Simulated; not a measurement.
Take InP in the zinc blende structure (space group F-43m, No. 216) as the base.

```xyz
2
Lattice="0.0000 2.9799 2.9799 2.9799 0.0000 2.9799 2.9799 2.9799 0.0000" Properties=species:S:1:pos:R:3 pbc="T T T"
P      4.4698     4.4698     4.4698
In     0.0000     0.0000     0.0000
```

Cartesian axes are those of the cell as printed.

Level of theory: PBE (PAW; 420 eV plane waves; no SOC), earlier PAW set.

Before the change:

The band gap is 0.44 eV and the shortest interatomic distance is 2.581 Å.

Now apply this change: a free-standing slab of 1 layer (2 atoms, 2 a layer) is cut normal to [110], with 15 Å of vacuum and the in-plane cell held at bulk.

**Question.** Estimate the effect on the band gap.

**Answer.** The band gap decreases by 0.32 eV (0.44 eV → 0.12 eV).

**Question.** What does the calculation give for the gap character after the change?

**Answer.** The gap character comes out as direct at U.

**Question.** How does this affect the shortest interatomic distance?

**Answer.** The shortest interatomic distance decreases by 0.200 Å, from 2.581 Å to 2.381 Å.

Stability against distortions was not tested. A zero or small gap of InP can be the functional's error rather than a property of the material. Labels are those of the standard path for the cell's own space group.
